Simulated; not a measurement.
Substrate model: C(100) 2x1 dimer surface, 2 rows of 3 dimers, 6 layers, bottom layer H-capped and fixed, every top atom capped by H; cell 10.1 x 7.5 Å; about 4 Å thick over the host's atoms, 24 atoms held. These are PBE-D3(BJ) (plane waves to 420 eV, PAW) values and carry that method's errors. k mesh 1 x 2 x 1. The slab states were run without spin polarisation. Results hold for this slab, coverage and mesh. No zero-point or entropy terms are included. Each state was relaxed from one prepared geometry.

One BH3 a cell is brought to C(100)-2x1:H. Relaxed result near the molecule:

```
atom   x (Å)  y (Å)  z (Å)
-----  -----  -----  -----
H(14)  3.134  0.630  7.373
H(30)  3.130  3.144  7.373
C(48)  6.095  0.626  6.358
H(62)  8.161  0.629  7.372
H(63)  5.671  0.628  7.370
C(64)  6.108  3.143  6.335
C(65)  7.745  3.144  6.356
H(78)  8.155  3.145  7.373
H(79)  5.622  3.146  7.360
C(80)  6.095  5.661  6.358
H(94)  8.161  5.658  7.372
H(95)  5.671  5.660  7.370
B(a0)  5.808  3.072  8.991
H(a1)  4.620  2.896  9.057
H(a2)  6.548  2.132  9.064
H(a3)  6.250  4.180  9.123
```

Problem. What is the adsorption energy against the free BH3 and the slab before, and how much of it is dispersion?

Solution. -0.37 eV (negative: bound); the D3 term gives -0.23 eV of it. Its closest contacts to the rest of the cell: B(a0)...H(79) 1.64 Å, H(a1)...H(79) 1.99 Å, H(a3)...H(79) 2.14 Å.

Here BH3 is the monomer.
